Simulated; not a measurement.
Start from PtS2 in the CdI2 type structure (space group P-3m1, No. 164; layered, stacked along the Cartesian z axis).

```xyz
3
Lattice="3.5836 0.0000 0.0000 -1.7918 3.1035 0.0000 0.0000 0.0000 4.6568" Properties=species:S:1:pos:R:3 pbc="T T T"
Pt     0.0000     0.0000     0.0000
S      1.7918     1.0345     1.2060
S      0.0000     2.0690     3.4508
```

Cartesian axes are those of the cell as printed.

Level of theory: PBE-D3(BJ), PAW, cutoff 420 eV, spin-orbit coupling left out.

It is then changed as follows: every lattice vector is shortened by 2.00 %; the atoms relax in the strained cell.

Q: Predict the stress tensor and what it implies for the stiffness.

A: Stress of the strained cell less that of the base (GPa, compression positive):
```
    7.4     0.0     0.0
    0.0     7.4     0.0
    0.0     0.0     2.6
```

Then B = −ΔP/(ΔV/V₀) with ΔV/V₀ = -0.0588 gives secant stiffness values (nonlinear terms included at this strain): B (at held cell shape, above the free-shape value) ≈ 99 GPa.

As a check, the harmonic strain energy −½ V₀ Δσ:ε is 19 meV/atom; the computed energy rise is 17 meV/atom.

No phonon test of stability was made. All final runs are without spin polarisation.
